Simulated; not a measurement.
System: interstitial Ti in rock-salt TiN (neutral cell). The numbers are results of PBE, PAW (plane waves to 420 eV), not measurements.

Settings: 64 host sites, the relaxed PBE lattice, a 2×2×2 k-point mesh shifted by half a step, smearing 0.10 eV, spin-restricted, no image-charge correction. No zero-point or tunnelling terms. Sites that were not tried may lie lower.

Barriers: single points on a 4×4×4 k-point mesh shifted by half a step at the bands' geometries (they differ from the bands' own by up to 0.21 eV, and are uncertain by about as much).

The step: several atoms move together, Ti the farthest; the atom moves 2.13 Å along (0.50, 0.00, 0.00) of the unit cell; the moving atom starts with neighbours 4 N at 1.89; 4 Ti at 2.29 Å and ends with 4 N at 1.89; 4 Ti at 2.29 Å.

Question: What migration barrier of this step does PBE, PAW give?

Answer: 894 meV, the same both ways. At the saddle the moving atom has neighbours 2 N at 1.83, 2 N at 2.17; Ti at 1.94, Ti at 2.33 Å. The saddle point's order was not checked, and it lies on a symmetry element of the cell, where a band can be held.
